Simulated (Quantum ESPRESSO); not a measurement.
# Several settings converged on Lu (P-3m1, 2 atoms in the cell)

```yaml
crystal:
  lattice:
    - [1.74125, -3.01593, 0.00000]
    - [1.74125, 3.01593, 0.00000]
    - [0.00000, 0.00000, 5.52225]
  atoms:
    - { symbol: Lu, position: [0.33333, 0.66667, 0.25905] }
    - { symbol: Lu, position: [0.66667, 0.33333, 0.75000] }
```

Base method: PBE, PSlibrary PAW (PBE) pseudopotentials (plane waves; Quantum ESPRESSO 7.5).

Base settings: ecutwfc = 50 Ry; ecutrho = 400 Ry; occupations = smearing; smearing = gaussian; degauss = 0.0073499 Ry; potentials = {Lu: Lu.pbe-spdn-kjpaw_psl.1.0.0.UPF}; K_POINTS = automatic 5 5 3 0 0 0; conv_thr = 1e-09 Ry; mixing_beta = 0.7.

The count of work is k-points × plane waves × bands × iterations; it is no time. Core times come from one kind of shared machine, to one figure; runs under 30 s give none.

**Shifted k-point meshes**

Only quantities that move along the ladder and can be compared are tabulated.

```tsv
K_POINTS	free energy less the last step's (meV/atom)	pressure (GPa)	largest difference of a force vector from the last step's (eV/Å)	count of work / last	core time / last (rough)
automatic 2 2 1 1 1 1	295.75	7.61	0.091	0.0035	–
automatic 3 3 2 1 1 1	-15.43	0.25	0.021	0.011	–
automatic 4 4 3 1 1 1	-2.54	0.50	0.010	0.028	–
automatic 6 6 3 1 1 1	-8.82	0.53	0.012	0.053	0.07
automatic 7 7 4 1 1 1	3.90	0.53	0.001	0.090	0.10
automatic 16 16 9 1 1 1	0.00	0.44	0.000	1.0	1
```

Coarsest K_POINTS that holds the forces within 0.005 eV/Å of the last step, with all finer ones: automatic 7 7 4 1 1 1, at 0.090 of the last step's count of work and about 0.10 of the last step's time; the step before is off by 0.012 eV/Å.

Coarsest K_POINTS that holds the pressure within 1 GPa of the last step, with all finer ones: automatic 3 3 2 1 1 1, at 0.011 of the last step's count of work; the step before is off by 7.2 GPa.

Coarsest K_POINTS that holds the free energy within 5 meV/atom: not settled: the last two steps still differ by 3.9 meV/atom, over half the tolerance, so the ladder does not show it.

**The k-point mesh at a smearing width of 0.3 eV**

In this ladder: degauss = 0.02205 Ry.

Only quantities that move along the ladder and can be compared are tabulated.

| K_POINTS | free energy less the last step's (meV/atom) | pressure (GPa) | largest difference of a force vector from the last step's (eV/Å) | count of work / last |
|---|---|---|---|---|
| automatic 4 4 2 0 0 0 | 9.76 | 1.31 | 0.024 | 0.015 |
| automatic 6 6 3 0 0 0 | 1.27 | 0.52 | 0.004 | 0.032 |
| automatic 12 12 7 0 0 0 | 0.03 | 0.66 | 0.000 | 0.21 |
| automatic 21 21 12 0 0 0 | 0.00 | 0.65 | 0.000 | 1.0 |

Coarsest K_POINTS that holds the forces within 0.01 eV/Å of the last step, with all finer ones: automatic 6 6 3 0 0 0, at 0.032 of the last step's count of work; the step before is off by 0.024 eV/Å.

Coarsest K_POINTS that holds the pressure within 0.1 GPa of the last step, with all finer ones: automatic 12 12 7 0 0 0, at 0.21 of the last step's count of work; the step before is off by 0.14 GPa.

Coarsest K_POINTS that holds the free energy within 5 meV/atom of the last step, with all finer ones: automatic 6 6 3 0 0 0, at 0.032 of the last step's count of work; the step before is off by 9.8 meV/atom.

**The number of bands**

The mesh stays at the base's, so the ladder's end is converged at best in this setting alone.

Only quantities that move along the ladder and can be compared are tabulated.

```tsv
nbnd	free energy less the last step's (meV/atom)	pressure (GPa)	largest difference of a force vector from the last step's (eV/Å)	count of work / last
11	133.28	0.91	0.154	0.77
13	0.00	0.82	0.000	0.45
15	0.00	0.82	0.002	0.39
21	0.00	0.82	0.000	0.55
43	0.00	0.82	0.000	1.0
```

Coarsest nbnd that holds the pressure within 0.05 GPa of the last step, with all finer ones: 13; the step before is off by 0.09 GPa.

Coarsest nbnd that holds the free energy within 2 meV/atom of the last step, with all finer ones: 13; the step before is off by 130 meV/atom.

Coarsest nbnd that holds the forces within 0.01 eV/Å of the last step, with all finer ones: 13; the step before is off by 0.15 eV/Å.

On the base run: the starting cell has typed, rounded lattice constants, without a prior relaxation at this level. Its lattice was rescaled by up to half a per cent. One atom was moved a little off its site on purpose. Without a gap this mesh is coarse (it stands for a supercell whose shortest vector is 17 Å).
